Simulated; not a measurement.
Al (fcc), Σ19 (116) [1-10] symmetric tilt. One Fe atom replaces one Al atom in a bicrystal of 52 atoms (one solute to 50 Å² of one boundary, a high coverage); atoms relaxed, cell held. Energies count from the site farthest from both boundaries, which lies only 4.4 Å away; negative means that the solute is drawn to the site. The cell is neutral. k-points: Γ-centred 2×11×2 mesh; occupations: Fermi-Dirac, 0.10 eV; spin-polarised, moments started parallel. Spin-orbit coupling is left out.

Sites tried, by distance from the nearest boundary plane (Å): 0.01, 0.02, 1.11, 1.53.

**Question.** Does Fe segregate by PBE, and with what energy at each site?

**Answer.** 0.01 Å: -0.02 eV; 0.02 Å: 0.24 eV; 1.11 Å: -0.27 eV; 1.53 Å: -0.15 eV. The most favoured site tried binds it by 0.27 eV.
